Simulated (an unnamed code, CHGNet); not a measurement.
# How the lattice parameter a of BaS3 (P-42₁m, No. 113) moves with the method

No measured value is used here.

```
level (code)           value (Å)
---------------------  ---------
CHGNet 0.3.0               6.860
LDA (unnamed code)                 ___
PBE (unnamed code)                 ___
r²SCAN (unnamed code)            6.924
r²SCAN+SOC (unnamed code)        6.924
HSE06 (unnamed code)             6.912
Hartree–Fock (unnamed code)      7.208
```

Problem. What belongs in the gaps?

Solution. 
- LDA (unnamed code), value (Å): 6.712
- PBE (unnamed code), value (Å): 6.957

Cutoffs and k meshes differ between the levels. The unnamed code's density-functional and Hartree–Fock values are scalar-relativistic unless marked +SOC, with PAW data made under PBE.

Machine-learned potentials (CHGNet 0.3.0) are trained on DFT data: a solid inside that data is no test of them.
